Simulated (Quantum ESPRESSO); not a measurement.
**Convergence test for VO2 (P4_2/mnm, 6 atoms in the cell)**

```xyz
6
Lattice="4.5072 0.0000 0.0000 0.0000 4.5072 0.0000 0.0000 0.0000 3.0444" Properties=species:S:1:pos:R:3 pbc="T T T"
V      0.0000     0.0000     0.0000
V      2.2536     2.2536     1.5222
O      1.3505     1.3505     0.0000
O      3.1567     3.1567     0.0000
O      0.9031     3.6041     1.5222
O      3.6041     0.9031     1.5222
```
Moments meant for the start (each program seeds them in its own way; μB, in the order of the atoms V V O O O O): 2.0 2.0 0.0 0.0 0.0 0.0.

Level of theory: PBE, GBRV 1.5 ultrasoft (PBE) pseudopotentials (plane waves; Quantum ESPRESSO 7.5).

The starting cell comes from a database of computed structures (which also holds hypothetical and non-ambient phases and stackings), without a prior relaxation at this level. The magnetic order is the one reached from the typed start; others were not searched systematically. In the base run, with a pressure of about -9 GPa the cell is away from its equilibrium volume at this level. Without a gap this mesh is coarse (it stands for a supercell whose shortest vector is 18 Å).

Held fixed: ecutwfc = 50 Ry; ecutrho = 400 Ry; occupations = smearing; smearing = gauss; degauss = 0.0073499 Ry; nspin = 2; potentials = {V: v_pbe_v1.4.uspp.F.UPF, O: o_pbe_v1.2.uspp.F.UPF}; K_POINTS = automatic 4 4 6 0 0 0; mixing_beta = 0.3.

ΔF is the free energy per atom less that of the last row (7.3e-14 Ry).

The series runs over conv_thr = 0.0073 Ry; 0.00073 Ry; 7.3e-05 Ry; 7.3e-06 Ry; 7.3e-07 Ry; 7.3e-08 Ry; 7.3e-10 Ry; 1e-10 Ry; 7.3e-12 Ry; 7.3e-14 Ry.

Task: From which setting on does the largest force stay within 0.01 eV/Å of the last one?

Result: From conv_thr = 7.3e-06 Ry on; the one before it is off by 0.016 eV/Å. The value it settles on is 0.219 eV/Å at this level of theory and with the other settings as held.

```csv
conv_thr,ΔF (meV/atom),pressure (GPa),largest force (eV/Å),size of the net moment (μB/atom),iterations
0.0073 Ry,0.25,-8.11,0.235,0.33,7
0.00073 Ry,0.25,-8.11,0.235,0.33,7
7.3e-05 Ry,0.25,-8.11,0.235,0.33,7
7.3e-06 Ry,0.00,-8.74,0.219,0.33,13
7.3e-07 Ry,0.00,-8.74,0.219,0.33,13
7.3e-08 Ry,0.00,-8.87,0.219,0.33,14
7.3e-10 Ry,0.00,-8.84,0.220,0.33,18
1e-10 Ry,0.00,-8.84,0.220,0.33,18
7.3e-12 Ry,0.00,-8.84,0.219,0.33,22
7.3e-14 Ry,0.00,-8.84,0.219,0.33,24
```
